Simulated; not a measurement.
The reference is GeSe in the GeS type structure (space group Pnma, No. 62; a = 10.9616 Å, b = 3.8761 Å, c = 4.4314 Å; layered, stacked along the Cartesian x axis). Axes: x, y, z lie along a, b, c of the conventional cell.

Now apply this change: tensile biaxial strain of 0.53 % in the plane normal to [001], as in epitaxy on a mismatched substrate; the out-of-plane cell vector and the atoms relax.

Levels (PAW, earlier PAW set): PBE-D3(BJ) (420 eV, spin-orbit coupling left out); r2SCAN (500 eV, no SOC); HSE06 (420 eV, no spin-orbit coupling); PBE+SOC (420 eV, spin-orbit coupling included).

One geometry, relaxed with PBE-D3(BJ), under each level:

```csv
level,band gap,lowest conduction level above the VBM at special points
PBE-D3(BJ),0.69 eV,Γ 0.70 eV; Y 1.14 eV; Z 1.22 eV; U 1.27 eV
r2SCAN,0.90 eV,Γ 0.90 eV; Y 1.46 eV; Z 1.46 eV; U 1.49 eV
HSE06,1.19 eV,Γ 1.19 eV; Y 1.71 eV; Z 1.72 eV
PBE+SOC,0.67 eV,Γ 0.68 eV; Y 1.11 eV; Z 1.20 eV; U 1.24 eV
```

Single points use the geometry relaxed with PBE-D3(BJ). The hybrid gap comes from the SCF mesh plus the semilocal run's edge points and a few special points and is an upper bound. The spin-orbit shifts are approximate. No phonon test of stability was made. The D3 term's C6 switches between coordination references near this geometry, which can add small steps to energies.
